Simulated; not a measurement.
The (100) surface of rock-salt PbTe in its 1x1 cell (cut with top plane Pb + Te, bottom plane Pb + Te), outermost plane spacing 3.29 Å in the ideal cut

The numbers are results of PBE (plane waves to 420 eV, PAW), not measurements.

Slab: 8 atoms, Pb4Te4, 9.9 Å thick at the start (thin: gaps and levels are the slab's own); k 6x6x1, smearing 0.025 eV, dipole-corrected; all atoms relaxed; symmetry of the start imposed; no spin, no spin-orbit, no U.

```yaml
surface energy (mean of both faces): 0.14 J/m^2
surface_energy_before_relaxation: 0.22 J/m²
ionisation potential (bulk valence edge below the top vacuum level): 3.55 eV
electron affinity (the ionisation potential less the bulk band gap): 2.72 eV
gap_of_the_slab_on_its_k_mesh: 1.33 eV
highest_filled_level_below_the_top_vacuum_level: 4.82 eV
energy_released_by_relaxation: 0.21 eV
cost: very roughly 70 core-seconds
```
